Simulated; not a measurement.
## A computed series for Mn3GaC: response to strain

Consider Mn₃GaC in the anti-perovskite structure (space group Pm-3m, No. 221; a = 3.7598 Å; ferromagnetic). Axes: x, y, z lie along the cube axes.

Strains are applied to the cell and any free atomic positions relax; under biaxial strain the out-of-plane vector relaxes too; under stress the whole cell relaxes.

Method: PBEsol, no SOC.

Notes on the quantities. energy relative to the base: free energy F.

| variant | largest site moment | volume per atom | energy relative to the base |
|---|---|---|---|
| base | 1.14 μB | 10.63 Å³ | 0 meV/atom |
| biaxial strain −0.74 %, plane normal [110], relaxed out of plane | 1.13 μB | 10.53 Å³ | +1.7 meV/atom |
| biaxial strain +0.80 %, plane normal [110], relaxed out of plane | 1.17 μB | 10.74 Å³ | +1.9 meV/atom |
| uniaxial strain ε_yy = −2.05 % | 1.12 μB | 10.41 Å³ | +7.4 meV/atom |
| uniaxial stress, 0.5 GPa tension along z | 1.15 μB | 10.64 Å³ | 0.0 meV/atom |

Other magnetic orders, which the real material may have, were not ruled out. Without a gap, meshes like the base's 12×12×12 leave anisotropic stresses uncertain by several tenths of a GPa, and small strain energies with them. Beyond what the load breaks, stability against distortions was not tested.
